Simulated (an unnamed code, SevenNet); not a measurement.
**Cubic perovskite LaAlO3 (cubic high-temperature phase): properties by level of theory**

```csv
level (code),equilibrium lattice constant a (Å),elastic constant C11 (GPa),elastic constant C44 (GPa),Voigt–Reuss–Hill shear modulus (GPa)
SevenNet-l3i5,[?],[?],140,113
PBEsol (unnamed code),[?],360,159,140
HSE06 (unnamed code),3.776,366,169,145
PBE0 (unnamed code),3.777,366,170,145
```

Question: Fill in the missing entries.

Answer: 
- SevenNet-l3i5, equilibrium lattice constant a (Å): 3.811
- SevenNet-l3i5, elastic constant C11 (GPa): 306
- PBEsol (unnamed code), equilibrium lattice constant a (Å): 3.772

Caveats: the relaxation could not lower the start's symmetry, so the cell can be a saddle point above a distorted one (SevenNet-l3i5, PBEsol, HSE06, PBE0). The unnamed code's density-functional and Hartree–Fock values are scalar-relativistic unless marked +SOC, with PAW data made under PBE.

The computed numbers hold no vibrational or temperature effects.
